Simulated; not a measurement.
**One base run on a (100) slab of Mg2Ge (cut from a parent of space group no. 225; 12 atoms in the cell) and variants with one or two settings moved**

```
CELL_PARAMETERS angstrom
      4.56182     0.00000     0.00000
     -4.56182     4.56182     0.00000
      0.00000     0.00000    23.14500
ATOMIC_POSITIONS crystal
  Ge 0.00000 0.00000 0.46560
  Ge 0.00000 0.50000 0.32802
  Ge 0.00000 0.00000 0.74077
  Ge 0.00000 0.50000 0.60318
  Mg 0.50000 0.00000 0.25923
  Mg 0.50000 0.50000 0.25923
  Mg 0.50000 0.50000 0.39682
  Mg 0.50000 0.00000 0.39682
  Mg 0.50000 0.00000 0.53440
  Mg 0.50000 0.50000 0.53440
  Mg 0.50000 0.50000 0.67198
  Mg 0.50000 0.00000 0.67198
```

Base run A: the program with PBE, PAW files, self-consistent single point.

Its settings: basis.ecutwfc = 420 eV; kpoints.mp_grid.grid = 5 5 1; hamiltonian.xc = pbe; hamiltonian.pseudopotentials = {kind: paw} (the program's default PAW files); scf.occupations.method = gaussian; scf.occupations.width = 0.1 eV.

The starting cell comes from a database of computed structures (which also holds hypothetical and non-ambient phases and stackings), without a prior relaxation at this level. The slab is cut from that crystal, and its faces are unrelaxed. Its lattice was rescaled in the plane by a random factor within 2.5 % of one. Spin polarisation is off, though cut faces can carry moments; the slab shows no gap. The two faces of this cut differ, and no dipole correction was used.

ΔF is the free energy per atom less that of run A. A dash stands where there is no value to compare (another energy zero or no entropy term, no result, no spin, no clean gap, or a mesh too coarse for one). Absolute energies have different zeros for different potentials, functionals, Hubbard and dispersion terms and are not compared across them.

Run A gave: largest force (eV/Å) 0.380; k-points 6; valence electrons 136.

Runs:
- B: hamiltonian.dispersion: default → d4 [PBE-D4]
- C: kpoints.mp_grid.grid: 5 5 1 → 6 6 1
- D: 1 x 2 x 1 supercell, mesh divided and rounded up; kpoints.mp_grid.grid: 5 5 1 → 5 3 1 (this mesh isn't equivalent to A's and keeps only part of the slab's symmetry, so the differences from A come from the sampling and the lower symmetry of the electronic state, not from the size of the cell)
- E: vacuum of 3 angstrom (first run: 12 Å)
- F: scf.mixing.algorithm: default (the program chose MSR1) → broyden; scf.mixing.beta: default → 0.3
- G: scf.mixing.preconditioner: default (the program chose LDOS) → ldos

Question: What does run B change against A?

Answer: The largest force goes from 0.380 to 0.402 eV/Å.

Question: What does run E change against A?

Answer: The free energy goes down by 112 meV/atom and the largest force goes from 0.380 to 0.950 eV/Å.

Question: What does run C change against A?

Answer: The free energy is nearly the same (within 1 meV/atom) and the largest force goes from 0.380 to 0.394 eV/Å.

```json
[
 {"run": "A", "ΔF (meV/atom)": "0.00", "largest force (eV/Å)": "0.380", "k-points": "6", "valence electrons": "136"},
 {"run": "B", "ΔF (meV/atom)": "–", "largest force (eV/Å)": "0.402", "k-points": "6", "valence electrons": "136"},
 {"run": "C", "ΔF (meV/atom)": "0.91", "largest force (eV/Å)": "0.394", "k-points": "10", "valence electrons": "136"},
 {"run": "D", "ΔF (meV/atom)": "-3.2", "largest force (eV/Å)": "0.396", "k-points": "8", "valence electrons": "272"},
 {"run": "E", "ΔF (meV/atom)": "-111.5", "largest force (eV/Å)": "0.950", "k-points": "6", "valence electrons": "136"},
 {"run": "F", "ΔF (meV/atom)": "0.00", "largest force (eV/Å)": "0.379", "k-points": "6", "valence electrons": "136"},
 {"run": "G", "ΔF (meV/atom)": "0.00", "largest force (eV/Å)": "0.380", "k-points": "6", "valence electrons": "136"}
]
```

Keys are those of the program.
